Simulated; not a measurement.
Hf (hcp), pyramidal I {10-11} plane, cut in the gap of 2.03 Å, slip along 1/3<11-20>. One fault in a tilted periodic cell of 12 layers (14.606 Å high, held); atoms relax along the normal alone, which with the held height raises the peaks somewhat. Slip vector 3.204 Å long. k-points: Γ-centred 13×7×3 mesh; occupations: Fermi-Dirac, 0.10 eV; spin polarisation not allowed. No spin-orbit coupling.

Problem. Estimate the shape of the fault-energy line (peak, inner minima, steepest slope) that the program with PBE returns for this input.

Solution. 
- highest fault energy on the line = 867 mJ/m² at 0.50 of the slip
- inner minima (faults that can rest on this line) = none on the points computed
- steepest rise (ideal shear stress of rigid slip, from neighbouring points) = 8.7 GPa
- pressure of the held cell at the peak = 1.04 GPa
(fraction of slip, γ (mJ/m²)): (0.000, 0); (0.083, 93); (0.167, 304); (0.250, 537); (0.333, 719); (0.417, 829); (0.500, 867); (0.583, 829); (0.667, 719); (0.750, 537); (0.833, 304); (0.917, 93)
